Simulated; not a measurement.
Response to strain in SiO2

Base system: SiO₂ in the rutile structure (space group P4_2/mnm, No. 136; a = 4.1549 Å, c = 2.6615 Å).

Strains are applied to the cell and any free atomic positions relax.

Method: Kohn–Sham DFT with the LDA functional, run with PAW and 420 eV plane waves, spin-orbit coupling left out.

Candidates:
(a) isotropic strain +1.80 %
(b) isotropic strain +1.20 %
(c) isotropic strain +3.00 %
(d) isotropic strain +2.40 %

Notes on the quantities. energy relative to the base: free energy F.

Question: Order them by energy relative to the base, highest first.

Answer: (c) isotropic strain +3.00 % (+56 meV/atom), (d) isotropic strain +2.40 % (+36 meV/atom), (a) isotropic strain +1.80 % (+21 meV/atom), (b) isotropic strain +1.20 % (+9.5 meV/atom)

Stability against distortions was not tested.
